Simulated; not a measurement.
## A Au slab with (111) faces (9 atoms a cell, 9 planes), at the in-plane lattice given

All values below come from PBE (plane waves to 420 eV, PAW).

Model: 9-atom slab, 12x12x1 mesh, Fermi-Dirac 0.1 eV, dipole correction, all atoms relaxed; start symmetry kept, larger cells not searched; no spin, no spin-orbit, no U.

End structure:

```yaml
crystal:
  lattice:
    - [2.91385, 0.00000, 0.00000]
    - [1.45692, 2.52346, 0.00000]
    - [0.00000, 0.00000, 36.00000]
  atoms:
    - { symbol: Au, position: [0.33333, 0.33333, 0.21422] }
    - { symbol: Au, position: [0.66667, 0.66667, 0.28244] }
    - { symbol: Au, position: [0.00000, 0.00000, 0.34959] }
    - { symbol: Au, position: [0.33333, 0.33333, 0.41667] }
    - { symbol: Au, position: [0.66667, 0.66667, 0.48395] }
    - { symbol: Au, position: [0.00000, 0.00000, 0.55124] }
    - { symbol: Au, position: [0.33333, 0.33333, 0.61832] }
    - { symbol: Au, position: [0.66667, 0.66667, 0.68546] }
    - { symbol: Au, position: [0.00000, 0.00000, 0.75369] }
```

work function of the top face: 5.17 eV
energy released by relaxation: 0.070 eV a cell, from evenly spaced planes between 0.22222 and 0.74569 along the normal (all gaps, inner ones too, widen on relaxing, so this is not the surface's relaxation alone)
cost: roughly 4 core-minutes
